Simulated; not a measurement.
Take SnO in the litharge type structure (space group P4/nmm, No. 129; layered, stacked along the Cartesian z axis) as the base.

```
SnO
1.0
    3.79339     0.00000     0.00000
    0.00000     3.79339     0.00000
    0.00000     0.00000     4.76431
Sn O
2 2
Direct
  0.50000   0.00000   0.24059
  0.00000   0.50000   0.75941
  0.00000   0.00000   0.00000
  0.50000   0.50000   0.00000
```

All numbers come from r2SCAN+rVV10, PAW, 500 eV (spin-orbit coupling left out).

Base values:

```
Property            Value
-------------  ----------
Gap character      absent
Band gap             zero
Density        6.53 g/cm³
```

The band edges of SnO all but touch in this calculation (about 0.01 eV apart, from Γ to M), which is counted here as no gap. Real SnO is a semiconductor, so this level closes its gap wrongly.

The base is then changed as follows: every O is replaced by Se, then cell and atoms are relaxed.

What does the calculation give for the gap character, band gap and density after the change?

The gap character changes from absent to indirect, k = (0, 0.286, 3/8) in the run's primitive reciprocal basis → k = (0.143, 0.143, 3/8) in the run's primitive reciprocal basis; the band gap goes from zero to 0.27 eV; the density drops by 0.632 g/cm³ (6.53 g/cm³ → 5.89 g/cm³).

No phonon test of stability was made. For SnSe in this form, whether it has been made was not checked. All final runs are without spin polarisation. SnSe changed shape or symmetry markedly on relaxing and may have left the parent's structure type. The gap of SnSe and the places of its band edges are read from a 7×7×8 k-mesh; the true edges can lie between mesh points, which would make the gap smaller. SnSe normally crystallises in the orthorhombic GeS type structure, not in this tetragonal one. The zero or small gap of SnSe and SnO can change with the level of theory.
